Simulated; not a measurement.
N on the O site in ferroelectric LiNbO3 (start: the O site; 120-site cell, 2×2×2 Γ-centred sampling), Nb-rich (Δμ(O) = -3.31 eV, Δμ(N) = -0.91 eV, bounded by LiNbO2 (P6_3/mmc), Nb2O5 (C2/c), rock-salt NbN; only phases computed here count, gases as isolated molecules at 0 K). These are PBE, PAW (plane waves to 420 eV) values and carry that method's errors. In charge state −1 (not spin-polarised) the formation energy is 3.85 eV with the Fermi level at the valence-band maximum; take the Fermi level 2.10 eV above it, where this charge is the stable one. The crystal has 5.50 × 10^22 O sites per cm³.

Task: Estimate the equilibrium concentration at 900 K in the dilute limit, leaving out vibrational entropy and degeneracy.

Result: E_f = 3.85 + (−1)(2.1) = 1.75 eV; kT = 0.0776 eV; c = N exp(−E_f / kT) = 5.50 × 10^22 × exp(−22.6) ≈ 9 × 10^12 cm^-3. An error of 0.2 eV in E_f moves this by a factor of 13.
